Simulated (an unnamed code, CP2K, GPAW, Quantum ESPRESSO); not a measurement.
Code comparison for CoP (P1, 8 atoms in the cell)

Self-consistent single point.

```
CELL_PARAMETERS angstrom
      5.02575     0.00000     0.00000
      0.00000     3.24874     0.00000
      0.00000     0.00000     5.50263
ATOMIC_POSITIONS crystal
  Co 0.49839 0.24659 0.70201
  Co 0.50389 0.75400 0.29939
  Co 0.00013 0.75534 0.19799
  Co 0.99726 0.25939 0.80859
  P  0.69092 0.24333 0.08332
  P  0.30747 0.74795 0.91660
  P  0.81203 0.74301 0.57574
  P  0.18990 0.25039 0.41635
```

All programs got the same cell, k-point mesh and kind of occupations (in the unnamed code's words: kpoints.mp_grid.grid = 4 5 3; scf.occupations.method = fermi_dirac; scf.occupations.width = 0.1 eV); potentials, basis and cutoffs are each program's usual ones.

```json
[
 {"code": "unnamed code", "model": "LDA (PW92), PAW files made with PBE", "pressure (GPa)": "-7.67", "largest force (eV/Å)": "0.675", "cutoff": "default"},
 {"code": "Quantum ESPRESSO", "model": "LDA (PZ), PSlibrary ultrasoft (LDA) pseudopotentials", "pressure (GPa)": "-7.06", "largest force (eV/Å)": "0.692", "cutoff": "55 Ry"},
 {"code": "GPAW", "model": "LDA (Perdew-Wang 92), GPAW PAW datasets LDA (gpaw-data 1.0.1)", "pressure (GPa)": "-6.09", "largest force (eV/Å)": "0.705", "cutoff": "800 eV"},
 {"code": "CP2K", "model": "LDA (Pade form), GPW, DZVP-MOLOPT-SR-GTH basis, GTH-PADE potentials (GTH_POTENTIALS)", "pressure (GPa)": "-6.47", "largest force (eV/Å)": "0.693", "cutoff": "grid 600 Ry"}
]
```

Size of the force on each atom (eV/Å): Sizes of forces hide their directions.

```csv
code,Co1,Co2,Co3,Co4,P5,P6,P7,P8
unnamed code,0.425,0.464,0.204,0.580,0.360,0.141,0.675,0.384
Quantum ESPRESSO,0.447,0.496,0.206,0.593,0.370,0.139,0.692,0.387
GPAW,0.447,0.503,0.202,0.602,0.368,0.128,0.705,0.380
CP2K,0.410,0.471,0.207,0.612,0.373,0.172,0.693,0.417
```

The spread over the programs that give each value: pressure within 1.58 GPa; largest force within 0.030 eV/Å.

The starting cell comes from a database of computed structures (which also holds hypothetical and non-ambient phases and stackings), without a prior relaxation at this level. Its atoms were displaced at random from the sites of space group no. 62. On the unnamed code's run: Spin polarisation is off, so a magnetic state, if there is one, cannot be reached. In the base run, with a pressure of about -8 GPa the cell is away from its equilibrium volume at this level. Without a gap this mesh is coarse (it stands for a supercell whose shortest vector is 16 Å).

Why do the programs differ, and what cannot be compared?

Differences of this kind can come from the potentials, where these differ, and from what each basis and cutoff leave unconverged. The valence holds different numbers of electrons (unnamed code 88, Quantum ESPRESSO 56, GPAW 56, CP2K 88). The zero of total energies and Fermi levels follows the potentials and each program's conventions, so they are not compared here. CP2K uses small atom-centred bases, whose incompleteness enters pressures, forces and empty levels differently from a plane-wave cutoff. The unnamed code's pressure is given at a fixed set of plane waves, as the other plane-wave codes print theirs; with its correction for the finite basis it is -7.58 GPa. The same LDA comes in different parametrisations, which differ slightly.

The shared mesh is coarse (it stands for a supercell whose shortest vector is 16 Å), so the values are not converged in it.

Left out of this page: ABINIT and FLEUR (stopped by limits of time or memory).

Keys are those of the unnamed code.
